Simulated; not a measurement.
Worked calculations on one periodic cell of amorphous alumina (Al₃₆O₅₄): Al36O54, 90 atoms, volume 923.8 Å³, made by a melt-quench on the CHGNet potential and relaxed with DFT. O atoms were pushed apart under 1.9 Å during the dynamics, to hinder bonds among them. It is a model cell: composition and starting density were chosen by hand, and all elements were melted together. Cycles of charging were run to anneal it. Level of theory: PBE, scalar-relativistic without spin-orbit coupling (plane waves to 420 eV, PAW). Sampling: a 2×2×2 Γ-centred mesh; Fermi-Dirac width 0.02 eV; no spin polarisation. Its volume was held where the quench left it, its shape was held as a cube, and it stands at a mean pressure of 2.5 GPa with stress components up to 4.4 GPa; the relaxation ran on the zone centre alone. Its density went from a set 3.30 to 3.30 g/cm³. The cell is small and was quenched far faster than a real film, so it is one sample of the glass.

Q: Count formal charges (Al +3, O -2). What does the count lead one to expect at the Fermi level, and what does the calculation give?

A: 36 × (+3) + 54 × (-2) = 0. The charges balance, so the anion-derived valence states can be full and a gap can open. On this mesh the highest filled and lowest empty level lie 3.92 eV apart, the PBE gap of this cell, with a localised state at one edge or both.

Four energies for a hole at PBE on the zone centre alone (charged cells in a uniform background, spin-polarised): neutral at the neutral geometry -50115.398 eV; charged at the neutral geometry -50121.114 eV; charged and relaxed -50121.240 eV; neutral at the charged geometry -50115.121 eV.

Q: Find the two relaxation energies and their sum, the reorganisation energy.

A: On charging: -50121.114 − (-50121.240) = 0.126 eV. On discharging: -50115.121 − (-50115.398) = 0.277 eV. The sum is 0.403 eV. The carrier's level spreads over 8 of the 90 atoms' worth, so it counts as partly localised, most on one O atom with neighbours Al 1.75 Å, Al 1.78 Å, Al 1.85 Å (neutral geometry). The values are uncorrected: the image energy of a point charge in this cell, 2.84 × 14.40 / (2 × 9.7) = 2.1 eV before screening, is screened by electrons alone at the fixed geometry and by ions too after relaxing, and the carrier can be spread before it relaxes, so each term can be off by up to that value times 1/ε∞, some tenths of an eV. PBE's self-interaction favours spread-out carriers, so a hybrid can localise more.
